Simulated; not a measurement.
Start of a relaxation of CaTiO3/KNbO3 cubic perovskite (001) superlattice Ca5K3Nb4Ti4O24 on KNbO3, with like interfaces (CaTiO3 and KNbO3 held in this type, which need not be the stable form; untilted and non-polar, as the cell's symmetry holds it, where a distortion can lie lower):

```yaml
crystal:
  lattice:
    - [4.02643, 0.00000, 0.00000]
    - [0.00000, 4.02643, 0.00000]
    - [0.00000, 0.00000, 30.92169]
  atoms:
    - { symbol: Ca, position: [0.00000, 0.00000, 0.00000] }
    - { symbol: O, position: [0.50000, 0.50000, 0.00000] }
    - { symbol: Ti, position: [0.50000, 0.50000, 0.06047] }
    - { symbol: O, position: [0.50000, 0.00000, 0.06047] }
    - { symbol: O, position: [0.00000, 0.50000, 0.06047] }
    - { symbol: Ca, position: [0.00000, 0.00000, 0.12094] }
    - { symbol: O, position: [0.50000, 0.50000, 0.12094] }
    - { symbol: Ti, position: [0.50000, 0.50000, 0.18142] }
    - { symbol: O, position: [0.50000, 0.00000, 0.18142] }
    - { symbol: O, position: [0.00000, 0.50000, 0.18142] }
    - { symbol: Ca, position: [0.00000, 0.00000, 0.24189] }
    - { symbol: O, position: [0.50000, 0.50000, 0.24189] }
    - { symbol: Ti, position: [0.50000, 0.50000, 0.30236] }
    - { symbol: O, position: [0.50000, 0.00000, 0.30236] }
    - { symbol: O, position: [0.00000, 0.50000, 0.30236] }
    - { symbol: Ca, position: [0.00000, 0.00000, 0.36283] }
    - { symbol: O, position: [0.50000, 0.50000, 0.36283] }
    - { symbol: Ti, position: [0.50000, 0.50000, 0.42331] }
    - { symbol: O, position: [0.50000, 0.00000, 0.42331] }
    - { symbol: O, position: [0.00000, 0.50000, 0.42331] }
    - { symbol: Ca, position: [0.00000, 0.00000, 0.48378] }
    - { symbol: O, position: [0.50000, 0.50000, 0.48378] }
    - { symbol: Nb, position: [0.50000, 0.50000, 0.54657] }
    - { symbol: O, position: [0.50000, 0.00000, 0.54657] }
    - { symbol: O, position: [0.00000, 0.50000, 0.54657] }
    - { symbol: K, position: [0.00000, 0.00000, 0.61168] }
    - { symbol: O, position: [0.50000, 0.50000, 0.61168] }
    - { symbol: Nb, position: [0.50000, 0.50000, 0.67678] }
    - { symbol: O, position: [0.50000, 0.00000, 0.67678] }
    - { symbol: O, position: [0.00000, 0.50000, 0.67678] }
    - { symbol: K, position: [0.00000, 0.00000, 0.74189] }
    - { symbol: O, position: [0.50000, 0.50000, 0.74189] }
    - { symbol: Nb, position: [0.50000, 0.50000, 0.80700] }
    - { symbol: O, position: [0.50000, 0.00000, 0.80700] }
    - { symbol: O, position: [0.00000, 0.50000, 0.80700] }
    - { symbol: K, position: [0.00000, 0.00000, 0.87210] }
    - { symbol: O, position: [0.50000, 0.50000, 0.87210] }
    - { symbol: Nb, position: [0.50000, 0.50000, 0.93721] }
    - { symbol: O, position: [0.50000, 0.00000, 0.93721] }
    - { symbol: O, position: [0.00000, 0.50000, 0.93721] }
```

Level of theory: PBE (plane waves to 420 eV, PAW). Spin–orbit coupling is left out; the runs are not spin-polarised. Its k-point mesh 9×9×2, Fermi–Dirac width 0.05 eV.

Held fixed: cell quantities a, b, angles; free forces relaxed under 0.02 eV/Å.

What does it relax into, and how much energy is released?

The energy falls by 0.575 eV, and the end has space group P4/mmm, which the start had and the run cannot lower.

```yaml
crystal:
  lattice:
    - [4.02643, 0.00000, 0.00000]
    - [0.00000, 4.02643, 0.00000]
    - [0.00000, 0.00000, 31.35807]
  atoms:
    - { symbol: Ca, position: [0.00000, 0.00000, 0.00234] }
    - { symbol: O, position: [0.50000, 0.50000, 0.99859] }
    - { symbol: Ti, position: [0.50000, 0.50000, 0.05943] }
    - { symbol: O, position: [0.50000, 0.00000, 0.05889] }
    - { symbol: O, position: [0.00000, 0.50000, 0.05889] }
    - { symbol: Ca, position: [0.00000, 0.00000, 0.12217] }
    - { symbol: O, position: [0.50000, 0.50000, 0.12024] }
    - { symbol: Ti, position: [0.50000, 0.50000, 0.18108] }
    - { symbol: O, position: [0.50000, 0.00000, 0.18090] }
    - { symbol: O, position: [0.00000, 0.50000, 0.18090] }
    - { symbol: Ca, position: [0.00000, 0.00000, 0.24189] }
    - { symbol: O, position: [0.50000, 0.50000, 0.24189] }
    - { symbol: Ti, position: [0.50000, 0.50000, 0.30270] }
    - { symbol: O, position: [0.50000, 0.00000, 0.30288] }
    - { symbol: O, position: [0.00000, 0.50000, 0.30288] }
    - { symbol: Ca, position: [0.00000, 0.00000, 0.36160] }
    - { symbol: O, position: [0.50000, 0.50000, 0.36354] }
    - { symbol: Ti, position: [0.50000, 0.50000, 0.42435] }
    - { symbol: O, position: [0.50000, 0.00000, 0.42489] }
    - { symbol: O, position: [0.00000, 0.50000, 0.42489] }
    - { symbol: Ca, position: [0.00000, 0.00000, 0.48144] }
    - { symbol: O, position: [0.50000, 0.50000, 0.48519] }
    - { symbol: Nb, position: [0.50000, 0.50000, 0.54940] }
    - { symbol: O, position: [0.50000, 0.00000, 0.54441] }
    - { symbol: O, position: [0.00000, 0.50000, 0.54441] }
    - { symbol: K, position: [0.00000, 0.00000, 0.61377] }
    - { symbol: O, position: [0.50000, 0.50000, 0.61117] }
    - { symbol: Nb, position: [0.50000, 0.50000, 0.67829] }
    - { symbol: O, position: [0.50000, 0.00000, 0.67696] }
    - { symbol: O, position: [0.00000, 0.50000, 0.67696] }
    - { symbol: K, position: [0.00000, 0.00000, 0.74189] }
    - { symbol: O, position: [0.50000, 0.50000, 0.74189] }
    - { symbol: Nb, position: [0.50000, 0.50000, 0.80549] }
    - { symbol: O, position: [0.50000, 0.00000, 0.80682] }
    - { symbol: O, position: [0.00000, 0.50000, 0.80682] }
    - { symbol: K, position: [0.00000, 0.00000, 0.87001] }
    - { symbol: O, position: [0.50000, 0.50000, 0.87261] }
    - { symbol: Nb, position: [0.50000, 0.50000, 0.93438] }
    - { symbol: O, position: [0.50000, 0.00000, 0.93937] }
    - { symbol: O, position: [0.00000, 0.50000, 0.93937] }
```
